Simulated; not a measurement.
Defect migration in Li2Se (Fm-3m): interstitial Li, charge state +1. The step: a concerted move, in which Li travels most; the atom moves 2.55 Å along (0.27, 0.23, -0.24) of the unit cell; the moving atom starts with neighbours Li at 2.74, 3 Li at 2.93, 3 Li at 3.17; Se at 2.49, 3 Se at 2.60 Å and ends with 3 Li at 2.73, 3 Li at 2.74, 2 Li at 2.75; Se at 2.89, 2 Se at 2.90, 2 Se at 2.92, Se at 2.93 Å. DFT values are from the program (plane-wave PAW, 420 eV unless said) in a cell of 96 host sites, spin-restricted, static, with no finite-size correction. The charge state is imposed; whether it is stable for some Fermi level was not computed. Sites that were not tried may lie lower. For the PBE band: the saddle point's order was not checked, and it lies on a symmetry element of the cell, where a band can be held.

```tsv
Level	Forward barrier (eV)	Cost of the band or of the saddle's single point
PBE, the Γ point alone, band relaxed	0.44	around 17 core-minutes (rough)
PBE, a 2×2×2 k-point mesh shifted by half a step, same geometries	0.44	around 8 core-minutes (rough)
r2SCAN at 500 eV, the Γ point alone, same geometries	___	about 2.6 core-minutes (a rough figure)
```

### Question
Complete the blanks.

### Answer

- r2SCAN at 500 eV, the Γ point alone, same geometries, Forward barrier (eV): 0.46

The program is a quantum-chemistry and plane-wave code.
